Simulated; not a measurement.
Start from PbClF (space group P4/nmm, No. 129).

```
CELL_PARAMETERS angstrom
      4.06843     0.00000     0.00000
      0.00000     4.06843     0.00000
      0.00000     0.00000     7.19293
ATOMIC_POSITIONS crystal
  Pb 0.00000 0.50000 0.79261
  Pb 0.50000 0.00000 0.20739
  Cl 0.50000 0.00000 0.64700
  Cl 0.00000 0.50000 0.35300
  F  0.50000 0.50000 0.00000
  F  0.00000 0.00000 0.00000
```

Levels (PAW): PBEsol (420 eV, spin-orbit coupling left out); HSE06 (420 eV, no spin-orbit coupling).

The geometry is relaxed with PBEsol.

```
Item               Value
---------------  -------
PBEsol band gap  3.35 eV
```

With HSE06 at the same geometry, the band gap rises by 1.19 eV to 4.54 eV.

Single points use the geometry relaxed with PBEsol. HSE06 gaps are upper bounds (no full band path). Spin-orbit coupling, missing from the scalar runs, can matter with Pb. Stability against distortions was not tested.
